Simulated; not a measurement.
**VSi2: response to strain**

Start from VSi2 (space group P6_422, No. 181; a = 4.533 Å, c = 6.326 Å; weakly magnetic (sensitive to the mesh)). Axes: x lies along a and z along c of the hexagonal cell.

Strains are applied to the cell and any free atomic positions relax; under stress the whole cell relaxes.

All numbers come from r2SCAN, no spin-orbit coupling, earlier PAW set.

```csv
case,volume per atom,magnetic state,largest site moment
base,12.51 Å³,weakly magnetic (sensitive to the mesh),0.05 μB
isotropic strain −0.95 %,12.16 Å³,non-magnetic,0.00 μB
uniaxial strain ε_xx = −1.14 %,12.37 Å³,weakly magnetic (sensitive to the mesh),0.12 μB
tensor shear ε_xz = +3.99 %,12.49 Å³,weakly magnetic (sensitive to the mesh),0.13 μB
"uniaxial stress, 8 GPa compression along x",12.33 Å³,weakly magnetic (sensitive to the mesh),0.15 μB
```

Real VSi2 is a metal without known magnetic order. The small moments here depend on the k-mesh (12×12×8), so their differences between rows should not be read as an effect of strain. Stability under load was not tested beyond the relaxation. The starting moments vanished under isotropic strain −0.95 % and fell to 0.05 μB in the base.
